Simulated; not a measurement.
Surface: Cu(111), 3x3 cell, 3 layers, lowest layer fixed; cell 7.6 x 7.6 Å at 60°; about 4 Å thick over the host's atoms, 9 atoms held. Calculation: PBE-D3(BJ) (plane waves to 420 eV, PAW). k mesh 4 x 4 x 1. The slab states were run without spin polarisation. No Hubbard U. Results hold for this slab, coverage and mesh. Electronic energies at 0 K: ends relaxed, saddle points by climbing-image NEB or a search from the band's top, no zero-point energy. A partial Hessian shows a single imaginary mode at the top, within the atoms moved. The ends were relaxed from one prepared geometry each.

Structure at the top of the path for: CH4 dissociates at its C-H bond, C on Cu and H on Cu (ending with Cu(0)-H(a1), Cu(6)-H(a1), Cu(12)-C(a0), Cu(15)-C(a0), Cu(15)-H(a1), Cu(21)-C(a0)).

```yaml
crystal:
  lattice:
    - [7.55954, 0.00000, 0.00000]
    - [3.77977, 6.54675, 0.00000]
    - [0.00000, 0.00000, 20.00000]
  atoms:
    - { symbol: Cu, position: [0.99677, 0.00087, 0.25661] }
    - { symbol: Cu, position: [0.22182, 0.22220, 0.15259] }
    - { symbol: Cu, position: [0.11111, 0.11111, 0.05000] }
    - { symbol: Cu, position: [0.00069, 0.33248, 0.25576] }
    - { symbol: Cu, position: [0.22319, 0.55645, 0.15421] }
    - { symbol: Cu, position: [0.11111, 0.44444, 0.05000] }
    - { symbol: Cu, position: [0.99731, 0.66747, 0.25661] }
    - { symbol: Cu, position: [0.22328, 0.88657, 0.15412] }
    - { symbol: Cu, position: [0.11111, 0.77778, 0.05000] }
    - { symbol: Cu, position: [0.33505, 0.00148, 0.25514] }
    - { symbol: Cu, position: [0.55610, 0.22193, 0.15293] }
    - { symbol: Cu, position: [0.44444, 0.11111, 0.05000] }
    - { symbol: Cu, position: [0.33520, 0.32837, 0.25514] }
    - { symbol: Cu, position: [0.55186, 0.55735, 0.15496] }
    - { symbol: Cu, position: [0.44444, 0.44444, 0.05000] }
    - { symbol: Cu, position: [0.33669, 0.66392, 0.26539] }
    - { symbol: Cu, position: [0.55604, 0.88833, 0.15297] }
    - { symbol: Cu, position: [0.44444, 0.77778, 0.05000] }
    - { symbol: Cu, position: [0.66621, 0.99955, 0.25665] }
    - { symbol: Cu, position: [0.88935, 0.22154, 0.15301] }
    - { symbol: Cu, position: [0.77778, 0.11111, 0.05000] }
    - { symbol: Cu, position: [0.66835, 0.33122, 0.25564] }
    - { symbol: Cu, position: [0.88957, 0.55526, 0.15298] }
    - { symbol: Cu, position: [0.77778, 0.44444, 0.05000] }
    - { symbol: Cu, position: [0.66867, 0.66585, 0.25566] }
    - { symbol: Cu, position: [0.88888, 0.88878, 0.15288] }
    - { symbol: Cu, position: [0.77778, 0.77778, 0.05000] }
    - { symbol: C, position: [0.30865, 0.67520, 0.37185] }
    - { symbol: H, position: [0.12647, 0.77275, 0.30906] }
    - { symbol: H, position: [0.47437, 0.59220, 0.37889] }
    - { symbol: H, position: [0.24017, 0.58885, 0.39199] }
    - { symbol: H, position: [0.23975, 0.82851, 0.39323] }
```

| Property | Value |
|---|---|
| Forward barrier | 1.45 eV |
| Backward barrier | 0.77 eV |
| Path length | 12.44 Å |
| Band iterations | 14 |
| Movable images | 7 |
| Barrier without the D3 term at these geometries | 1.65 eV |
| Cost of this run | about 4 core-hours (a rough figure) |
